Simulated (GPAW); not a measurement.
## GPAW on LiNbSe₂ (P6_3/mmc, 8 atoms in the cell)

The first run did not converge. Several remedies were tried. Method: DFT PBEsol, plane waves, GPAW PAW datasets PBEsol (made by gpaw-setup).

The input file:

```python
from ase import Atoms
from ase.units import GPa
from gpaw import GPAW

atoms = Atoms(['Li', 'Li', 'Nb', 'Nb', 'Se', 'Se', 'Se', 'Se'],
              cell=[[3.533310, 0.000000, 0.000000],
                    [-1.766655, 3.059936, 0.000000],
                    [0.000000, 0.000000, 13.542320]],
              scaled_positions=[[0.000000, 0.000000, 0.000000],
                                [0.000000, 0.000000, 0.500000],
                                [0.000000, 0.000000, 0.250000],
                                [0.000000, 0.000000, 0.750000],
                                [0.333333, 0.666667, 0.126950],
                                [0.666667, 0.333333, 0.873050],
                                [0.666667, 0.333333, 0.626950],
                                [0.333333, 0.666667, 0.373050]],
              pbc=True)

calc = GPAW(mode={'name': 'pw', 'ecut': 600},
            xc='PBEsol',
            kpts={'size': (6, 6, 2), 'gamma': True},
            occupations={'name': 'fixed-uniform'},
            nbands=-4,
            convergence={'density': 1e-05, 'bands': -2},
            symmetry={'symmorphic': False, 'tolerance': 0.0005},
            maxiter=150,
            txt='-')

atoms.calc = calc

energy = atoms.get_potential_energy()
print('Energy (eV):', round(energy, 6))
forces = atoms.get_forces()
print('Forces (eV/Ang):')
print(forces.round(5))
stress = atoms.get_stress()
print('Stress (GPa, Voigt):', (stress / GPa).round(4))
```

Output (repeated stretches shortened):

```
     iter     time        total  log10-change:
                         energy   eigst   dens
iter:   1 --:--:--   -53.415061   +0.22
iter:   2 --:--:--   -52.419593   -0.89  -1.09
iter:   3 --:--:--   -50.735728   +0.03  -1.14
iter:   4 --:--:--   -50.654682   -1.40  -1.31
iter:   5 --:--:--   -50.640691   -1.52  -1.40
iter:   6 --:--:--   -52.622894   +0.13  -1.59
iter:   7 --:--:--   -50.526607   -0.81  -1.25
iter:   8 --:--:--   -50.632501   -2.34  -1.78
iter:   9 --:--:--   -50.530130   -1.64  -1.79
iter:  10 --:--:--   -50.516454   -1.25  -2.09
iter:  11 --:--:--   -50.510375c  -2.73  -2.41
iter:  12 --:--:--   -50.511868c  -2.97  -2.79
iter:  13 --:--:--   -50.510683c  -3.39  -2.90
iter:  14 --:--:--   -50.510660c  -3.20  -3.12
   [... lines left out ...]
iter: 148 --:--:--   -50.510475c  -5.79  -14.70c
iter: 149 --:--:--   -50.510475c  -5.83  -14.59c
iter: 150 --:--:--   -50.510475c  -5.87  -14.68c

Did not converge!

Here are some tips:

1) Make sure the geometry and spin-state is physically sound.
2) Use less aggressive density mixing.
3) Solve the eigenvalue problem more accurately at each scf-step.
4) Use a smoother distribution function for the occupation numbers.
5) Try adding more empty states.
6) Use enough k-points.
7) Don't let your structure optimization algorithm take too large steps.
8) Solve the Poisson equation more accurately.
9) Better initial guess for the wave functions.

See details here:

    https://gpaw.readthedocs.io/documentation/convergence.html
Traceback (most recent call last):
   [... frames left out ...]
gpaw.KohnShamConvergenceError: Did not converge!  See text output for help.
```

Which changes of the SCF settings fix it?

Of the changes tried, two brought convergence, each made alone: eigensolver: default → cg, or maxiter: 150 → default (which allows more iterations).

```tsv
change	ending	iterations	energy (eV/atom)	net moment (μB/atom)
mixer.beta: default → 0.05; mixer.nmaxold: default → 16	not converged	150	–	–
eigensolver: default → cg	converged	30	-6.3138	–
mixer.beta: default → 0.05; mixer.nmaxold: default → 2	not converged	150	–	–
maxiter: 150 → default	converged	258	-6.3138	–
occupations.name: fixed-uniform → fermi-dirac; occupations.width: default → 0.2 eV	not converged	150	–	–
```

The starting cell comes from a database of computed structures (which also holds hypothetical and non-ambient phases and stackings), without a prior relaxation at this level.
